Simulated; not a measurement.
# HgF2: stacking variants

The parent structure is HgF₂ in the CdI2 type structure (space group P-3m1, No. 164; a = 3.684 Å, c = 4.057 Å).

Each stacking is fully relaxed; shifts [u, v] are in units of the layer's in-plane vectors (at 120° in hexagonal layers), while a₁, a₂ are such vectors taken at 60°.

Level of theory: DFT with PBE-D3(BJ), PAW potentials and a 420 eV plane-wave cutoff, without spin-orbit coupling.

Candidates:
(a) one layer a cell, next layer shifted by [0, 0], start P-3m1
(b) one layer a cell, next layer shifted by 2(a₁+a₂)/3, start R-3m
(c) two layers a cell, second turned by 180° and shifted by (a₁+a₂)/3, start P6_3mc
(d) two layers a cell, second shifted by (a₁+a₂)/3, start P-3m1

Notes on the quantities. energy relative to the base: σ→0.

Q: Order them by energy relative to the base, lowest first.

A: (c) two layers a cell, second turned by 180° and shifted by (a₁+a₂)/3, start P6_3mc (-31 meV/atom), (d) two layers a cell, second shifted by (a₁+a₂)/3, start P-3m1 (-10 meV/atom), (a) one layer a cell, next layer shifted by [0, 0], start P-3m1 (0 meV/atom), (b) one layer a cell, next layer shifted by 2(a₁+a₂)/3, start R-3m (+28 meV/atom)

No symmetry-breaking start was tried, so stability is untested. HgF2 in this structure type is a model phase that may not exist.
